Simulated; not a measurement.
Checking a run of the unnamed code on ZnSiP₂ (I-42d, 8 atoms in the cell). The aim is a self-consistent single point with DFT, PBE, plane waves, PAW files.

The input file:

Unnamed-code input:
```yaml
crystal:
  lattice:
    - [-2.745900, 2.745900, 5.308740]
    - [2.745900, -2.745900, 5.308740]
    - [2.745900, 2.745900, -5.308740]
  atoms:
    - { symbol: Zn, position: [0.000000, 0.000000, 0.000000] }
    - { symbol: Zn, position: [0.750000, 0.250000, 0.500000] }
    - { symbol: Si, position: [0.500000, 0.500000, 0.000000] }
    - { symbol: Si, position: [0.250000, 0.750000, 0.500000] }
    - { symbol: P, position: [0.875000, 0.856000, 0.481000] }
    - { symbol: P, position: [0.144000, 0.625000, 0.019000] }
    - { symbol: P, position: [0.375000, 0.394000, 0.519000] }
    - { symbol: P, position: [0.606000, 0.125000, 0.981000] }
basis:
  ecutwfc: 170.0
kpoints:
  mp_grid:
    grid: [7, 7, 7]
hamiltonian:
  xc: pbe
  pseudopotentials:
    paw: { folder: ./paw }
    kind: paw
scf:
  occupations:
    method: gaussian
    width: 0.01
output:
  forces: true
  eigenvalues: true
  stress: true
```

The program printed (abridged):

```
WARN basis.ecutwfc = 170 eV is below the records' recommended cutoff, and the density's cutoff is lower with it unless basis.ecutrho_ratio is high enough to …
WARN dft: RAYON_NUM_THREADS=1 ignored (pool sized by the plan → 1); use --threads N
Pseudopotentials: kind: paw
Pseudopotential: Zn, paw, valence charge 12
Pseudopotential: Si, paw, valence charge 4
Pseudopotential: P, paw, valence charge 5
Crystal: 8 atoms, lattice volume = 160.111 Å³
Basis set: ecut = 170 eV, 787 PW (Γ), exchange–correlation on 60×60×60 points (8 copies of the dense FFT grid, shifted against one another)
Bands: 34, of which v1, the nominal top of the filled ones, is band 26 counted from 1 (25 counted from 0)
Symmetry: 8 space group operations
Space group: I-42d (ITA 122), of the structure as read, at distance tolerance 5.4e-5 Å
k-points: 40 of 343 (time reversal used)
Initial density: superposition of atomic densities (chi_scale 0.1, normalization cell, long waves kept (reshape's long-wave potential 0.02 eV rms))
Initial wavefunctions: pseudopotential atomic-orbital guess
Eigensolver: davidson
Functional: x = pbe(κ = 0.804, μ = 0.2195149727645171), c = pbe(β = 0.06672455060314922)
SCF iter   1: F=—  HF=-10896.438062 eV  |F-HF|=—  |Δ(HF+E_count)|=         —  Δρ=9.05e-2  dr2=7.19e0  ethr=3.10e-3  ⟨swp⟩=7.7  Hψ=7027  notcnv=0
all-band conjugate gradients solve this SCF's bands
preconditioner: auto → Resta (q_TF=auto, 2.262 Å⁻¹)
SCF iter   2: F=—  HF=-10889.487400 eV  |F-HF|=—  |Δ(HF+E_count)|=    6.95e0  Δρ=4.47e-2  dr2=2.04e0  ethr=3.10e-3  ⟨swp⟩=3.0  Hψ=3583  notcnv=0  defer=108
   [... lines left out ...]
SCF iter   7: F=—  HF=-10889.469952 eV  |F-HF|=—  |Δ(HF+E_count)|=   2.79e-4  Δρ=6.63e-5  dr2=5.80e-6  ethr=1.75e-7  ⟨swp⟩=2.0  Hψ=2313  notcnv=0  defer=110
SCF iter   8: F=—  HF=-10889.469957 eV  |F-HF|=—  |Δ(HF+E_count)|=   4.94e-6  Δρ=9.09e-6  dr2=1.71e-7  ethr=1.12e-8  ⟨swp⟩=2.0  Hψ=2289  notcnv=0  defer=110
SCF iter   9: F=-10889.469957 eV  HF=-10889.469957 eV  |F-HF|=1.19e-8  |Δ(HF+E_count)|=   3.17e-7  Δρ=2.18e-6  dr2=1.06e-8  ethr=1.92e-10  ⟨swp⟩=11.8  Hψ=6798  notcnv=0
SCF 1 converged in 9 iterations: F = -10889.469957 eV  dr2 = 1.06e-8
Free energy (F): -10889.469957 eV
Internal energy: -10889.469957 eV  (E = F + TS)
E sigma→0 (E₀):  -10889.469957 eV
Fermi energy:    6.832013 eV
--- Forces (eV/Å), atoms counted from 1 ---
  atom   1  Zn     0.00000000     0.00000000     0.00000000
  atom   2  Zn    -0.00000000    -0.00000000     0.00000000
  atom   3  Si    -0.00000000    -0.00000000     0.00000000
  atom   4  Si    -0.00000000     0.00000000     0.00000000
  atom   5  P     -0.38381399     0.00000000     0.00000000
  atom   6  P     -0.00000000     0.38381399    -0.00000000
  atom   7  P      0.38381399    -0.00000000    -0.00000000
  atom   8  P      0.00000000    -0.38381399     0.00000000
--- Stress (GPa, compression-positive) ---
       -0.456419      -0.000000      -0.000000
       -0.000000      -0.456419      -0.000000
       -0.000000      -0.000000       0.647505
  P = ⅓ Tr σ = -0.0884 GPa (-0.884 kbar)
  The stress holds the Pulay correction. Without it, at fixed plane waves, as pw.x and ABINIT print it: P = -186.2742 GPa
```

Is this run sound? If not, what is wrong?

The run is not sound. The fault is a basis or grid far too coarse for these potentials. Far below the cutoff that the potentials were made for, the basis cannot represent the orbitals near the nuclei, and energies, forces and above all the stress go wrong. To fix it, restore the cutoff that the potentials need and check convergence. The run converged in 9 iterations without an error; against the sound input, which takes the default PAW files, whose total energies have their own zero and so are not compared here, the pressure goes from -2.65 to -0.09 GPa, the largest force goes from 0.024 to 0.384 eV/Å and the gap on the mesh goes from 1.401 to 1.573 eV. At a fixed set of plane waves, without the program's Pulay estimate, the pressure is -186.27 GPa against -2.69 GPa.

An input that runs soundly differs in these lines (not the only fix; some lines may just follow from the change or write a value another way):
```diff
-basis:
-  ecutwfc: 170.0
-    paw: { folder: ./paw }
```

With that input, the run converged in 7 iterations: free energy E − TS (on the zero of these files) -10935.0242 eV; top of the valence band (on the code's own zero) 6.20 eV; gap on the k-point mesh 1.40 eV; pressure -2.65 GPa; largest force (vector length) 0.024 eV/Å (DFT, PBE, plane waves, default PAW files).

On the sound input: the starting cell has typed, rounded lattice constants, without a prior relaxation at this level. Its lattice was rescaled by a random factor within 2.5 % of one. The unnamed code's pressure includes its estimate of the finite-basis (Pulay) stress.
